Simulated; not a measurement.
Structures of equal composition on the (100) surface of silicon: 2 pairs of surface atoms bonded, Ge on one of 4 surface atoms, no caps; 2 pairs of surface atoms bonded, Ge on one of 4 atoms of the third shell, no caps; 2 pairs of surface atoms bonded, Ge on one of 4 atoms under the surface, no caps. The slabs share one bottom face, and each structure is named by its start. These are constructed structures in small cells; real faces may alloy, dewet or reconstruct in larger ones, and not all known structures of the face are among them. Fermi-Dirac smearing of 0.025 eV. Bottom of the slabs: built like the top, H on every dangling bond, free. Relaxed from the named starts with such symmetry as they have, on meshes of like density; energies extrapolated to zero smearing; spin only where a row says so; no spin-orbit coupling, no U. With Ge below the surface, a mirror plane kept the two surface pairs alike, so they could not tilt in opposite ways, as pairs on clean Si(100) prefer; with Ge in the surface they were free to. Part of the energy differences from the structure with surface Ge may come from this. Brackets mark spin-polarised runs, whose order is one that fits the cell. Where a second, spin-polarised start was run, the lower counts.

Computed with PBE (plane waves to 420 eV, PAW).

Q: Order them by energy per 1x1 cell (lowest first) at the level PBE.

A: 2 pairs of surface atoms bonded, Ge on one of 4 surface atoms, no caps (0.000 eV, gap 0.29 eV on the mesh), 2 pairs of surface atoms bonded, Ge on one of 4 atoms under the surface, no caps (0.069 eV, gap 0.39 eV on the mesh), 2 pairs of surface atoms bonded, Ge on one of 4 atoms of the third shell, no caps (0.103 eV, gap 0.30 eV on the mesh)
